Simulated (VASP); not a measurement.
AlN: stress against strain

AlN (zinc blende, F-43m, 10.656 Å³/atom and stress up to 0.12 GPa in the relaxed cell, cube axes along x, y and z) under an equal strain ε along x and y, with z held. PBE in VASP (plane waves, PAW), 600 eV, 12×12×12 Γ-centred mesh, Gaussian smearing 0.05 eV; ions are relaxed, or left where forces stay under 0.02 eV/Å, within the symmetry of each cell. Stress is positive for a compressed cell.

Here s stands for strain and y for stress xx.

| strain (%) | stress xx (GPa) |
|---|---|
| -1.50 | 6.78 |
| -1.00 | 4.38 |
| -0.50 | 2.09 |
| 0.00 | -0.12 |
| 0.50 | -2.24 |
| 1.00 | -4.27 |
| 1.50 | -6.22 |
| 3.00 | ? |

Q: Fit y against s with a straight line, and predict the withheld value at s = 3.00.

A: Means: s 0, y 0.057. About the means, the sum of products is -30.315 and the sum of squares of s is 7.0000; the slope is their ratio. Least squares gives y = 0.057 - 4.3307·s. Residuals (row less fit): 0.227, -0.008, -0.132, -0.177, -0.132, 0.004, 0.219; standard error 0.182 (degrees of freedom: 5). The slope gives the elastic constants C11 + C12 = 433 ± 7 GPa (± standard error of the fit, which holds the terms cut off). At the withheld row, y = 0.057 - 4.3307 × 3.0 = -12.935 GPa. The calculation gives -11.62 GPa, 1.315 GPa above the prediction (7.1 % of the range of y in the table). The row lies outside the fitted rows, so this is an extrapolation. From the scatter of the fitted rows alone, a prediction at this place has a standard error of 0.284 GPa, so the miss is 4.6 times that.

A polynomial of degree 2 through the 12 other runs of the series gives -11.55 there, so most of the miss is curvature that the fit leaves out. AlN is here a metastable form; wurtzite is the usual one. Rows are the converged runs of the series near zero and its far end, less any whose ions stayed unrelaxed beside relaxed ones; series whose fitted rows scatter by over a few per cent of the range, as at a crossing or softening among them, aren't shown in this form. Most that stay on the fit to the last digits aren't either.
